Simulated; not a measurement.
Levels about the gap of amorphous Si$_{32}$O$_{32}$ (64 atoms in a cell of 989 Å³, 2.37 g/cm³; zone centre alone, so wide bands show as single levels with stretches between that a denser mesh fills), at the geometry that PBE relaxed, where it gives 0.1 GPa on a denser mesh. The participation number counts the atoms over which a state spreads; weights are charges in smoothed Voronoi cells. The levels come from a single point, so bond lengths are those of that geometry. Method of the levels: PBE, scalar-relativistic without spin-orbit coupling. Sampling: the zone centre alone; Fermi-Dirac width 0.02 eV; no spin polarisation. The usual formal charges leave 64 electrons over, so the level spacing at the Fermi energy parts defect or band states and needn't be the band gap. The spacing is far wider than the smearing, but it is a value of this cell at the zone centre alone.

A CHGNet melt-quench gave the starting glass, which DFT then relaxed. O atoms were pushed apart under 1.9 Å during the dynamics, to hinder bonds among them. The hot cell started wider than the set density and was brought back towards it in steps. It is the lowest in DFT energy of 2 quenches. It is a model cell: composition and starting density were chosen by hand, and all elements were melted together. No dispersion term was used. Its density started from a set value of 2.17 and ended at 2.37 g/cm³. The quench (nominally 730 K/ps over its main leg) was far faster than any real one, so the model tends to hold more defects than a real film. A cell of this size samples the disorder only roughly. Volume and shape were free in the relaxation. On a 2×2×2 Γ-centred mesh force components of up to 0.32 eV/Å stay, since the relaxation ran on the zone centre alone.

| E - E(highest filled), eV | filling | participation number | largest on | weight Si | weight O |
|---|---|---|---|---|---|
| -0.94 | filled | 22.3 | Si, 3 neighbours | 0.74 | 0.26 |
| -0.77 | filled | 18.5 | Si, 2 neighbours | 0.71 | 0.29 |
| -0.61 | filled | 23.3 | Si, 2 neighbours | 0.76 | 0.24 |
| -0.54 | filled | 18.2 | Si, 2 neighbours | 0.77 | 0.23 |
| -0.52 | filled | 27.4 | Si, 3 neighbours | 0.78 | 0.22 |
| -0.06 | filled | 7.0 | Si, 3 neighbours | 0.80 | 0.20 |
| 0.00 | filled | 19.6 | Si, 2 neighbours | 0.80 | 0.20 |
| 1.09 | empty | 14.9 | Si, 3 neighbours | 0.81 | 0.19 |
| 1.46 | empty | 14.8 | Si, 2 neighbours | 0.75 | 0.25 |
| 1.84 | empty | 23.6 | Si, 2 neighbours | 0.74 | 0.26 |
| 1.97 | empty | 27.6 | Si, 2 neighbours | 0.72 | 0.28 |
| 2.03 | empty | 28.1 | Si, 4 neighbours | 0.75 | 0.25 |
| 2.22 | empty | 23.0 | Si, 3 neighbours | 0.78 | 0.22 |
| 2.42 | empty | 29.3 | Si, 3 neighbours | 0.76 | 0.24 |

Most localised among these is the filled level at -0.06 eV, on a Si atom, which has 3 neighbours (Si 2.31 Å, Si 2.32 Å, Si 2.37 Å).
